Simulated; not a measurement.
```xyz
6
Lattice="3.5421 0.0000 0.0000 -1.7711 3.0676 0.0000 0.0000 0.0000 14.1819" Properties=species:S:1:pos:R:3 pbc="T T T"
Te     1.7711     1.0225     1.7510
Mo     0.0000     2.0451     3.5455
Te     1.7711     1.0225     5.3399
Te     0.0000     2.0451     8.8420
Mo     1.7711     1.0225    10.6364
Te     0.0000     2.0451    12.4309
```

No spin polarisation.

Level of theory: Kohn–Sham DFT with the r2SCAN+rVV10 functional, run with PAW and 500 eV plane waves, no spin-orbit coupling. Γ-centred 11×11×3 mesh, Fermi–Dirac width 0.05 eV.

Problem. Predict the gap character, band gap and width of the top valence band.

Solution. The gap character (in this cell's own zone, which can be folded) comes out as indirect, Γ → K–Γ (40 % along) and the band gap is 0.87 eV. The width of the top valence band comes out as 1.07 eV.

Spin-orbit coupling is missing from the scalar runs, and it is large for Te. No symmetry-breaking start was tried, so stability is untested.
